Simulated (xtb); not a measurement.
xtb 6.7.1, GFN2-xTB: Zr(Cl)(NMe2)3(HNMe2) (C[N](C)[Zr]([Cl])([N](C)C)([N](C)C)<-[NH](C)C), 39 atoms. The geometry is a generated start, not checked to be a minimum at this level.

| Item | Result |
|---|---|
| method | GFN2-xTB |
| --acc | 1 (default) |
| --etemp (K) | 300 (default) |
| detailed input (--input) | none: ANC optimiser, Lindh (1995) Hessian, microcycle=20, maxdispl=1.0, hlow=0.01 (default) |
| basis functions | 93 |
| valence electrons | 88 |

Charge 0 and multiplicity 1 are set for this test and not shown to be the ground state.

The structure is relaxed from this start with --opt LEVEL for the levels crude, sloppy, loose, lax, normal, tight, vtight, extreme, once each. Up to the end of the extreme run atoms move by at most 0.17 Å along an axis.

### Question
Choose the cheapest level whose final energy lies within 1 meV of that of extreme.

### Answer
normal: 10 cycles against 22, ending 0.37 meV above.

```
level    cycles  energy above the extreme run (meV)  gradient norm (eV/Å)
-------  ------  ----------------------------------  --------------------
crude         1                                 3.8                 0.075
sloppy        1                                 3.8                 0.075
loose         1                                 3.8                 0.075
lax           1                                 3.8                 0.075
normal       10                                0.37                 0.031
tight        15                               0.023                0.0072
vtight       19                          under 0.01                0.0038
extreme      22                                   —               0.00088
```
